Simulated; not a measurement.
**A computed series for Rh: response to strain**

Consider Rh in the fcc (Cu type) structure (space group Fm-3m, No. 225; a = 3.755 Å; relaxed with 0.1 eV smearing).

Strains are applied to the cell and any free atomic positions relax.

Calculations: LDA (PAW, no spin-orbit coupling).

Candidates:
(a) isotropic strain −0.50 %
(b) isotropic strain +3.00 %
(c) isotropic strain +2.00 %

Notes on the quantities. energy relative to the base: free energy F.

**Question.** Order them by energy relative to the base, highest first.

**Answer.** (b) isotropic strain +3.00 % (+93 meV/atom), (c) isotropic strain +2.00 % (+43 meV/atom), (a) isotropic strain −0.50 % (+3.0 meV/atom)

Stability against distortions was not tested. The final runs are not spin-polarised. Rh lies near a magnetic instability that expansion can trigger; it was not tested.
